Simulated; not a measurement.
Worked example: self-consistent single point of CsLiMnS2 (Imm2, 5 atoms in the cell) in the unnamed code.

Computed with PBEsol, default PAW files made with PBE (plane waves; the unnamed code).

```
CELL_PARAMETERS angstrom
     -2.08811     2.08811     7.08774
      2.08811    -2.08811     7.08774
      2.08811     2.08811    -7.08774
ATOMIC_POSITIONS crystal
  Cs 0.00353 0.00353 0.00000
  Li 0.25000 0.75000 0.50000
  Mn 0.75000 0.25000 0.50000
  S  0.65884 0.65884 0.00000
  S  0.34116 0.34116 0.00000
```
Moments meant for the start (each program seeds them in its own way; μB, in the order of the atoms Cs Li Mn S S): 0.0 0.0 4.0 0.0 0.0.

Reference input (self-consistent single point, DFT, PBEsol, plane waves, default PAW files made with PBE): basis.ecutwfc = 420 eV; kpoints.mp_grid.grid = 5 5 5; hamiltonian.xc = pbesol; hamiltonian.pseudopotentials = {kind: paw} (the program's default PAW files); magnetization.spin_polarized = true; scf.occupations.method = fermi_dirac; scf.occupations.width = 0.01 eV. This run's input differs from it in these lines:

Unnamed-code input:
```diff
@@ -15,3 +15,3 @@
 kpoints:
-  mp_grid: { grid: [5, 5, 5] }
+  mp_grid: { grid: [6, 6, 6], shift: [0.5, 0.5, 0.5] }
 hamiltonian:
```

Log, with long lists cut:

```
SCF iter   1: F=—  HF=-11432.303099 eV  |F-HF|=—  |Δ(HF+E_count)|=         —  Δρ=3.69e-2 (↑3.69e-2 ↓1.83e-2)  dr2=1.09e0  dr2_m=6.93e-1  M=5.000 μB ∫|m|=5.000 μB  β_m=0.30  ethr=2.78e-3  ⟨swp⟩=1.0  Hψ=14493  notcnv=0
Mixer restart at iter 1: flushing history
all-band conjugate gradients solve this SCF's bands
preconditioner: auto → Resta (q_TF=auto, 2.251 Å⁻¹)
   [... lines left out ...]
SCF iter  10: F=—  HF=-11432.459673 eV  |F-HF|=—  |Δ(HF+E_count)|=   1.29e-7  Δρ=2.49e-6 (↑2.49e-6 ↓1.66e-6)  dr2=2.12e-8  dr2_m=3.93e-10  M=5.000 μB ∫|m|=5.002 μB  β_m=0.97  ethr=1.04e-9  ⟨swp⟩=2.6  Hψ=3924  notcnv=0  defer=223
SCF iter  11: F=-11432.459673 eV  HF=-11432.459673 eV  |F-HF|=3.80e-9  |Δ(HF+E_count)|=   1.34e-8  Δρ=9.12e-7 (↑9.12e-7 ↓8.70e-7)  dr2=5.01e-9  dr2_m=1.66e-11  M=5.000 μB ∫|m|=5.002 μB  ethr=5.43e-11  ⟨swp⟩=7.8  Hψ=10605  notcnv=0
SCF 1 converged in 11 iterations: F = -11432.459673 eV  dr2 = 5.01e-9
Magnetization: 5.0000 μB (22.0000 up, 17.0000 down)
Absolute magnetization: 5.0024 μB (∫|ρ↑−ρ↓|, with the PAW one-centre terms)
Spin contamination: 0.0139 ħ² per cell (⟨S²⟩ above its minimum at these occupations)
Per-site moments (μB) at R_I (Å): [(0.018435603395815625, 1.519410737991804), (0.0038741104998400297, 1.0129428530977131), (4.082576737036447, 1.0129428530977131), (0.10238163825453614, 1.0129428530977131), (0.10474286177756795, 1.0129428530977134)]
Free energy (F): -11432.459673 eV
Internal energy: -11432.459673 eV  (E = F + TS)
E sigma→0 (E₀):  -11432.459673 eV
Fermi energy:    6.258983 eV
--- Forces (eV/Å), atoms counted from 1 ---
  atom   1  Cs    -0.00000000     0.00000000    -0.06660978
  atom   2  Li     0.00000000     0.00000000     0.02972271
   [... lines left out ...]
  atom   5  S     -0.00000000     0.00000000    -0.19877425
--- Stress (GPa, compression-positive) ---
       -2.237939      -0.000000      -0.000000
       -0.000000      -2.284684      -0.000000
       -0.000000      -0.000000      -2.079327
  P = ⅓ Tr σ = -2.2006 GPa (-22.006 kbar)
  The stress holds the Pulay correction. Without it, at fixed plane waves, as pw.x and ABINIT print it: P = -2.2099 GPa
```

The run converged in 11 iterations. Against the reference run the free energy is nearly the same (within 1 meV/atom), the pressure stays at -2.20 GPa, the largest force hardly changes (0.198 to 0.199 eV/Å), the gap on the mesh goes from 0.778 to 0.760 eV and the size of the net moment stays at 1.00 μB/atom.

The starting cell comes from a database of computed structures (which also holds hypothetical and non-ambient phases and stackings), without a prior relaxation at this level. Its lattice was rescaled by up to half a per cent. One atom was moved a little off its site on purpose. With one magnetic atom in the cell only a parallel order is possible. The unnamed code's pressure includes its estimate of the finite-basis (Pulay) stress. Another mesh or the band path of this cell gives a smaller gap, so this value is not converged in the mesh.
